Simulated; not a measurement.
**Response to strain in TiN**

The reference is TiN in the rock salt structure (space group Fm-3m, No. 225; a = 4.247 Å; relaxed with 0.1 eV smearing). Axes: x, y, z lie along the cube axes.

Strains are applied to the cell and any free atomic positions relax; under biaxial strain the out-of-plane vector relaxes too; under stress the whole cell relaxes.

Method: PBE (PAW; 420 eV plane waves; without spin-orbit coupling), earlier PAW set.

Notes on the quantities. pressure: mean of the normal stresses, compression positive.

```json
[
 {"case": "base", "volume per atom": "9.58 Å³", "pressure": "0.0 GPa", "space group": "Fm-3m (No. 225)"},
 {"case": "biaxial strain −0.85 %, plane normal [001], relaxed out of plane", "volume per atom": "9.45 Å³", "pressure": "3.9 GPa", "space group": "I4/mmm (No. 139)"},
 {"case": "isotropic strain −5.31 %", "volume per atom": "8.13 Å³", "pressure": "64.0 GPa", "space group": "Fm-3m (No. 225)"},
 {"case": "isotropic strain −4.26 %", "volume per atom": "8.41 Å³", "pressure": "47.6 GPa", "space group": "Fm-3m (No. 225)"},
 {"case": "isotropic strain −1.15 %", "volume per atom": "9.25 Å³", "pressure": "10.3 GPa", "space group": "Fm-3m (No. 225)"},
 {"case": "uniaxial strain ε_yy = +0.33 %", "volume per atom": "9.61 Å³", "pressure": "-0.9 GPa", "space group": "I4/mmm (No. 139)"},
 {"case": "uniaxial strain ε_zz = −4.01 %", "volume per atom": "9.19 Å³", "pressure": "13.5 GPa", "space group": "I4/mmm (No. 139)"},
 {"case": "tensor shear ε_xy = +1.78 %", "volume per atom": "9.58 Å³", "pressure": "0.1 GPa", "space group": "Immm (No. 71)"},
 {"case": "uniaxial stress, 2 GPa tension along z", "volume per atom": "9.60 Å³", "pressure": "–", "space group": "I4/mmm (No. 139)"},
 {"case": "tensor shear ε_xy = +2.74 %", "volume per atom": "9.57 Å³", "pressure": "0.2 GPa", "space group": "Immm (No. 71)"}
]
```

Beyond what the load breaks, stability against distortions was not tested. All final runs are without spin polarisation. An odd electron count without spin: TiN.
